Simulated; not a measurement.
## Spinel HgCr2O4

Method: PBE (PAW).

Numerical settings: plane-wave cutoff 500 eV, 8×8×8 k mesh, Fermi–Dirac smearing 0.05 eV, spin-polarised with parallel moments, scalar-relativistic PAW data made under PBE.

Cell: relaxed at this level.

```yaml
equilibrium_volume_per_atom: 12.03 Å³/atom
lattice_parameter_a: 8.766 Å
```

Note: the magnetic order was assumed, not searched for or taken from measurement.

Spin–orbit coupling is not included; it can shift volumes and moduli of such heavy elements.

The computed numbers hold no vibrational or temperature effects.

Computing time: about 8 core-minutes (a rough figure).
